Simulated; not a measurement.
## Thickness series in SnO

Base system: SnO (space group Cmce, No. 64, after relaxation; a = 4.509 Å, b = 5.163 Å, c = 12.144 Å; a layered crystal, not the common tetragonal litharge-type SnO).

Free-standing slabs (4 atom(s) a layer) normal to the stacking axis with 15 Å of vacuum; in-plane cell relaxed.

Calculations: DFT with r2SCAN+rVV10, PAW potentials and a 500 eV plane-wave cutoff, scalar-relativistic without spin-orbit coupling.

Notes on the quantities. excess energy per area of both faces: slab less bulk energy over the cell's area: twice a surface energy. in-plane lattice parameter a: the edge of the primitive cell, not of the conventional cell given above.

```json
[
 {"variant": "base", "thickness between the outermost nuclei": "–", "excess energy per area of both faces": "–", "band gap": "1.64 eV", "smallest direct gap": "2.05 eV", "in-plane lattice parameter a": "3.427 Å"},
 {"variant": "1 layer", "thickness between the outermost nuclei": "2.77 Å", "excess energy per area of both faces": "0.39 J/m²", "band gap": "2.51 eV", "smallest direct gap": "2.76 eV", "in-plane lattice parameter a": "3.432 Å"},
 {"variant": "2 layers", "thickness between the outermost nuclei": "8.86 Å", "excess energy per area of both faces": "0.41 J/m²", "band gap": "2.21 eV", "smallest direct gap": "2.43 eV", "in-plane lattice parameter a": "3.429 Å"},
 {"variant": "3 layers", "thickness between the outermost nuclei": "14.94 Å", "excess energy per area of both faces": "0.41 J/m²", "band gap": "2.01 eV", "smallest direct gap": "2.25 eV", "in-plane lattice parameter a": "3.428 Å"}
]
```

Slabs and bulk share the same 10 × 10 in-plane k-mesh, with 3 points along the stacking axis in the bulk and 1 in the slabs. Whether these cells are dynamically stable was not tested.
